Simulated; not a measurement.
```yaml
crystal:
  lattice:
    - [4.18066, 0.00000, 0.00000]
    - [0.00000, 4.18066, 0.00000]
    - [0.00000, 0.00000, 4.18066]
  atoms:
    - { symbol: Ba, position: [0.00000, 0.00000, 0.00000] }
    - { symbol: Zr, position: [0.50000, 0.50000, 0.50000] }
    - { symbol: O, position: [0.50000, 0.00000, 0.50000] }
    - { symbol: O, position: [0.00000, 0.50000, 0.50000] }
    - { symbol: O, position: [0.50000, 0.50000, 0.00000] }
```

Levels: band masses from PBEsol, rigid bands run with an electronic-structure code; dielectric response from LDA, in a cubic cell of 4.147 Å instead of the one above.

How strongly do carriers couple to polar optical modes here, and does a simple formula for weak or strong coupling give their mobility at 300 K?

electrons: mass 0.53 mₑ, α = 2.1, intermediate coupling to a stiff mode, where neither simple mobility formula holds; holes: mass 1.99 mₑ, α = 4.0, intermediate coupling to a stiff mode, where neither simple mobility formula holds (ε∞ 4.9, static ε 71, LO 62 meV).

Model: isotropic Fröhlich coupling of one parabolic band to one effective longitudinal optical (LO) phonon, from the dielectric constants and phonon modes at the zone centre, chosen so that α equals the sum over the polar modes. Acoustic, nonpolar, intervalley and impurity scattering are left out, and they lower the mobility further; with several valleys or bands the averaged mass is a rough stand-in. Semilocal functionals tend to overestimate ε∞, which makes α low and the mobility high.
